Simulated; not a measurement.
A structure of wurtzite InN, (0001) cell, strained to InN -3.0% (held in plane at the lattice of InN strained by -3 %) off equilibrium:

```yaml
crystal:
  lattice:
    - [3.47335, 0.00000, 0.00000]
    - [-1.73667, 3.00801, 0.00000]
    - [0.00000, 0.00000, 5.90893]
  atoms:
    - { symbol: In, position: [0.33333, 0.66667, 0.00000] }
    - { symbol: N, position: [0.33333, 0.66667, 0.37600] }
    - { symbol: In, position: [0.66667, 0.33333, 0.50000] }
    - { symbol: N, position: [0.66667, 0.33333, 0.87600] }
```

These are PBE (plane waves to 420 eV, PAW) values and carry that method's errors. No spin–orbit coupling. Its k-point mesh 12×12×5, Fermi–Dirac width 0.01 eV.

Task: What forces act on the atoms (eV/Å, in the order given), and what is the pressure?

Result: 
| atom | Fx | Fy | Fz |
|---|---|---|---|
| In1 | 0.000 | 0.000 | 0.395 |
| N2 | 0.000 | 0.000 | -0.395 |
| In3 | 0.000 | 0.000 | 0.395 |
| N4 | 0.000 | 0.000 | -0.395 |

Pressure: 5.80 GPa.
